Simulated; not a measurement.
The reference is GeO2 (space group P3_121, No. 152; a = 5.093 Å, c = 5.768 Å). Axes: x lies along a and z along c of the hexagonal cell.

(Cell as relaxed with PBE.)

Levels (PAW): PBE (420 eV, no spin-orbit coupling); r2SCAN (500 eV, no spin-orbit coupling).

Each level relaxes its own structure.

| base | PBE | r2SCAN |
|---|---|---|
| volume per atom | 14.40 Å³ | 13.59 Å³ |
| lattice parameter a | 5.093 Å | 4.989 Å |
| band gap | 3.22 eV | 4.22 eV |

The change: uniaxial stress, 3 GPa tension along z, with the cell and atoms free to relax against it.

```json
[
 {"quantity": "secant Young's modulus along z", "PBE": "77 GPa", "r2SCAN": "92 GPa"},
 {"quantity": "mean lateral Poisson ratio", "PBE": "0.28", "r2SCAN": "0.27"},
 {"quantity": "volume per atom", "PBE": "14.64 Å³", "r2SCAN": "13.79 Å³"}
]
```

PBE's secant Young's modulus along z lies below r2SCAN's (77 against 92 GPa); PBE's volume per atom lies 0.85 Å³ above r2SCAN's (6.2 %). Neither level is exact; r2SCAN is the comparison here, not a measurement.

Load acts through the strain it causes; cell and atoms are relaxed under it. Beyond what the load breaks, stability against distortions was not tested.
